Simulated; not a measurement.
Take TiAl (space group P4/mmm, No. 123; a = 2.824 Å, c = 4.075 Å; relaxed with 0.1 eV smearing) as the base. Axes: x, y, z lie along a, b, c of the conventional cell.

Level of theory: PBE, no spin-orbit coupling.

One thing is altered: tensor shear ε_xz = +1.71 % (engineering shear γ = 0.0342); the atoms relax in the strained cell.

Predict the stress tensor and what it implies for the stiffness.

Stress of the strained cell less that of the base (GPa, compression positive):
```
    0.1     0.0    -3.8
    0.0     0.2     0.0
   -3.8     0.0     0.2
```

Then −Δσ/γ with γ = 2ε = 0.0342 gives secant stiffness values (nonlinear terms included at this strain): C55 ≈ 111 GPa.

As a check, the harmonic strain energy −½ V₀ Δσ:ε is 6.6 meV/atom; the computed energy rise is 6.6 meV/atom.

Stability against distortions was not tested. The final runs are not spin-polarised.
